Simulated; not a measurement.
# hcp Ru (0 0 1) on silicon (0 0 1), B on 5 of 5 substrate sites at each interface (film strained to the substrate, faces as cut)

A periodic stack without vacuum, hcp Ru (0 0 1) on silicon (0 0 1), B on 5 of 5 substrate sites at each interface (film strained to the substrate, faces as cut): substrate slab Si50B10, film Ru72, surface cells [[0, -1], [5, 1]] and [[2, 2], [0, 6]], film strained by -3.3 and +0.5 %, faces Si/Si and Ru/Ru as cut (like faces can put a slab off its formula).

The start was prepared with a machine-learned potential, and the result is one local minimum, with the in-plane cell held and forces under 0.04 eV/Å; the film can end far from its bulk form.

Level of theory: PBE (plane waves to 420 eV, PAW). No spin–orbit coupling; the runs are not spin-polarised; PBE gaps are too small against experiment. Its k-point mesh 6×2×1, Fermi–Dirac width 0.05 eV.

```
Property                                                                                    Value
--------------------------------------------------------------------------------  ---------------
interface area                                                                            74.8 Å²
period                                                                                    27.81 Å
gaps between the outermost planes at the two interfaces                           0.77 and 0.77 Å
B–Ru contacts across the interfaces within 1.22 times the sum of covalent radii   30, mean 2.15 Å
Ru–Si contacts across the interfaces within 1.22 times the sum of covalent radii  26, mean 2.67 Å
hole barrier (PBE)                                                                        0.05 eV
electron barrier (PBE)                                                                    0.56 eV
```

```yaml
crystal:
  lattice:
    - [5.46895, 0.00061, 0.10702]
    - [8.20500, 13.67500, 0.00197]
    - [2.36168, 1.50521, 27.84478]
  atoms:
    - { symbol: Si, position: [0.05422, 0.98615, 0.05868] }
    - { symbol: Si, position: [0.24158, 0.17941, 0.07424] }
    - { symbol: Si, position: [0.43921, 0.38039, 0.05718] }
    - { symbol: Si, position: [0.66617, 0.58118, 0.06144] }
    - { symbol: Si, position: [0.84861, 0.77101, 0.05935] }
    - { symbol: B, position: [0.08706, 0.12200, 0.03079] }
    - { symbol: B, position: [0.41781, 0.24890, 0.03420] }
    - { symbol: B, position: [0.56590, 0.48294, 0.02899] }
    - { symbol: B, position: [0.28261, 0.75770, 0.03565] }
    - { symbol: B, position: [0.97488, 0.87885, 0.03366] }
    - { symbol: Si, position: [0.51956, 0.96916, 0.16235] }
    - { symbol: Si, position: [0.70622, 0.17357, 0.16409] }
    - { symbol: Si, position: [0.90343, 0.37518, 0.16204] }
    - { symbol: Si, position: [0.11368, 0.57098, 0.16180] }
    - { symbol: Si, position: [0.31187, 0.77343, 0.16086] }
    - { symbol: Si, position: [0.65128, 0.07221, 0.11549] }
    - { symbol: Si, position: [0.80059, 0.28285, 0.11454] }
    - { symbol: Si, position: [0.03820, 0.47557, 0.11219] }
    - { symbol: Si, position: [0.23931, 0.67439, 0.11171] }
    - { symbol: Si, position: [0.43454, 0.87718, 0.11103] }
    - { symbol: Si, position: [0.97169, 0.96417, 0.26016] }
    - { symbol: Si, position: [0.16979, 0.16408, 0.26151] }
    - { symbol: Si, position: [0.36904, 0.36480, 0.25997] }
    - { symbol: Si, position: [0.57205, 0.56497, 0.26074] }
    - { symbol: Si, position: [0.77664, 0.76262, 0.26060] }
    - { symbol: Si, position: [0.09581, 0.06838, 0.21140] }
    - { symbol: Si, position: [0.28322, 0.26873, 0.21181] }
    - { symbol: Si, position: [0.48984, 0.47029, 0.21191] }
    - { symbol: Si, position: [0.69218, 0.66855, 0.21057] }
    - { symbol: Si, position: [0.89638, 0.86612, 0.21163] }
    - { symbol: Si, position: [0.42814, 0.95557, 0.35899] }
    - { symbol: Si, position: [0.62757, 0.15782, 0.35876] }
    - { symbol: Si, position: [0.83177, 0.35540, 0.35982] }
    - { symbol: Si, position: [0.03411, 0.55366, 0.35848] }
    - { symbol: Si, position: [0.24073, 0.75522, 0.35858] }
    - { symbol: Si, position: [0.55226, 0.05978, 0.31023] }
    - { symbol: Si, position: [0.74731, 0.26133, 0.30979] }
    - { symbol: Si, position: [0.95190, 0.45898, 0.30965] }
    - { symbol: Si, position: [0.15491, 0.65914, 0.31042] }
    - { symbol: Si, position: [0.35416, 0.85987, 0.30888] }
    - { symbol: Si, position: [0.87266, 0.95173, 0.45490] }
    - { symbol: Si, position: [0.08941, 0.14677, 0.45936] }
    - { symbol: Si, position: [0.28464, 0.34955, 0.45868] }
    - { symbol: Si, position: [0.48575, 0.54838, 0.45820] }
    - { symbol: Si, position: [0.72336, 0.74110, 0.45585] }
    - { symbol: Si, position: [0.00439, 0.05478, 0.40804] }
    - { symbol: Si, position: [0.21208, 0.25052, 0.40953] }
    - { symbol: Si, position: [0.41027, 0.45297, 0.40859] }
    - { symbol: Si, position: [0.62052, 0.64877, 0.40835] }
    - { symbol: Si, position: [0.81773, 0.85038, 0.40630] }
    - { symbol: B, position: [0.43688, 0.90194, 0.53960] }
    - { symbol: B, position: [0.54907, 0.14510, 0.53673] }
    - { symbol: B, position: [0.24134, 0.26624, 0.53473] }
    - { symbol: B, position: [0.95805, 0.54101, 0.54140] }
    - { symbol: B, position: [0.10613, 0.77505, 0.53619] }
    - { symbol: Si, position: [0.46973, 0.03780, 0.51171] }
    - { symbol: Si, position: [0.67534, 0.25294, 0.51104] }
    - { symbol: Si, position: [0.85778, 0.44276, 0.50895] }
    - { symbol: Si, position: [0.08474, 0.64355, 0.51321] }
    - { symbol: Si, position: [0.28237, 0.84454, 0.49615] }
    - { symbol: Ru, position: [0.73881, 0.01029, 0.59004] }
    - { symbol: Ru, position: [0.74905, 0.16986, 0.59348] }
    - { symbol: Ru, position: [0.78979, 0.33320, 0.56908] }
    - { symbol: Ru, position: [0.74353, 0.49798, 0.59300] }
    - { symbol: Ru, position: [0.75586, 0.66377, 0.58903] }
    - { symbol: Ru, position: [0.75965, 0.83476, 0.58829] }
    - { symbol: Ru, position: [0.24745, 0.00711, 0.59045] }
    - { symbol: Ru, position: [0.24124, 0.17142, 0.59524] }
    - { symbol: Ru, position: [0.25565, 0.33691, 0.59304] }
    - { symbol: Ru, position: [0.27668, 0.49562, 0.59127] }
    - { symbol: Ru, position: [0.24543, 0.66737, 0.59116] }
    - { symbol: Ru, position: [0.24887, 0.83418, 0.58734] }
    - { symbol: Ru, position: [0.89184, 0.88348, 0.66645] }
    - { symbol: Ru, position: [0.89233, 0.04923, 0.66777] }
    - { symbol: Ru, position: [0.88376, 0.21788, 0.67219] }
    - { symbol: Ru, position: [0.89106, 0.38102, 0.66887] }
    - { symbol: Ru, position: [0.89592, 0.54892, 0.66728] }
    - { symbol: Ru, position: [0.88601, 0.71635, 0.66687] }
    - { symbol: Ru, position: [0.38719, 0.88340, 0.66929] }
    - { symbol: Ru, position: [0.39408, 0.04836, 0.66807] }
    - { symbol: Ru, position: [0.39064, 0.21826, 0.66955] }
    - { symbol: Ru, position: [0.40240, 0.38247, 0.67004] }
    - { symbol: Ru, position: [0.39054, 0.54866, 0.66955] }
    - { symbol: Ru, position: [0.39631, 0.71590, 0.66628] }
    - { symbol: Ru, position: [0.69406, 0.98833, 0.74696] }
    - { symbol: Ru, position: [0.69409, 0.15453, 0.74702] }
    - { symbol: Ru, position: [0.69434, 0.32172, 0.74739] }
    - { symbol: Ru, position: [0.69655, 0.48814, 0.74538] }
    - { symbol: Ru, position: [0.69351, 0.65467, 0.74567] }
    - { symbol: Ru, position: [0.69267, 0.82183, 0.74428] }
    - { symbol: Ru, position: [0.19267, 0.98816, 0.74616] }
    - { symbol: Ru, position: [0.19414, 0.15441, 0.74586] }
    - { symbol: Ru, position: [0.19338, 0.32193, 0.74789] }
    - { symbol: Ru, position: [0.19092, 0.48817, 0.74677] }
    - { symbol: Ru, position: [0.19169, 0.65578, 0.74501] }
    - { symbol: Ru, position: [0.19357, 0.82138, 0.74509] }
    - { symbol: Ru, position: [0.82986, 0.86942, 0.82337] }
    - { symbol: Ru, position: [0.82988, 0.03562, 0.82343] }
    - { symbol: Ru, position: [0.83127, 0.20212, 0.82611] }
    - { symbol: Ru, position: [0.83044, 0.36928, 0.82472] }
    - { symbol: Ru, position: [0.82739, 0.53581, 0.82501] }
    - { symbol: Ru, position: [0.82961, 0.70223, 0.82300] }
    - { symbol: Ru, position: [0.32981, 0.86954, 0.82453] }
    - { symbol: Ru, position: [0.33128, 0.03578, 0.82423] }
    - { symbol: Ru, position: [0.33038, 0.20257, 0.82529] }
    - { symbol: Ru, position: [0.33226, 0.36817, 0.82538] }
    - { symbol: Ru, position: [0.33302, 0.53578, 0.82362] }
    - { symbol: Ru, position: [0.33057, 0.70202, 0.82250] }
    - { symbol: Ru, position: [0.63161, 0.97472, 0.90262] }
    - { symbol: Ru, position: [0.63211, 0.14047, 0.90394] }
    - { symbol: Ru, position: [0.63794, 0.30760, 0.90352] }
    - { symbol: Ru, position: [0.62803, 0.47503, 0.90311] }
    - { symbol: Ru, position: [0.63289, 0.64293, 0.90152] }
    - { symbol: Ru, position: [0.64018, 0.80607, 0.89820] }
    - { symbol: Ru, position: [0.12987, 0.97558, 0.90232] }
    - { symbol: Ru, position: [0.13676, 0.14055, 0.90110] }
    - { symbol: Ru, position: [0.12764, 0.30804, 0.90411] }
    - { symbol: Ru, position: [0.13341, 0.47529, 0.90084] }
    - { symbol: Ru, position: [0.12155, 0.64148, 0.90035] }
    - { symbol: Ru, position: [0.13330, 0.80569, 0.90084] }
    - { symbol: Ru, position: [0.77490, 0.85409, 0.97691] }
    - { symbol: Ru, position: [0.78513, 0.01366, 0.98035] }
    - { symbol: Ru, position: [0.76430, 0.18919, 0.98210] }
    - { symbol: Ru, position: [0.76809, 0.36018, 0.98136] }
    - { symbol: Ru, position: [0.78042, 0.52597, 0.97739] }
    - { symbol: Ru, position: [0.73416, 0.69074, 0.00131] }
    - { symbol: Ru, position: [0.28271, 0.85252, 0.97515] }
    - { symbol: Ru, position: [0.27650, 0.01684, 0.97994] }
    - { symbol: Ru, position: [0.27508, 0.18976, 0.98305] }
    - { symbol: Ru, position: [0.27851, 0.35658, 0.97923] }
    - { symbol: Ru, position: [0.24727, 0.52833, 0.97912] }
    - { symbol: Ru, position: [0.26830, 0.68704, 0.97735] }
```
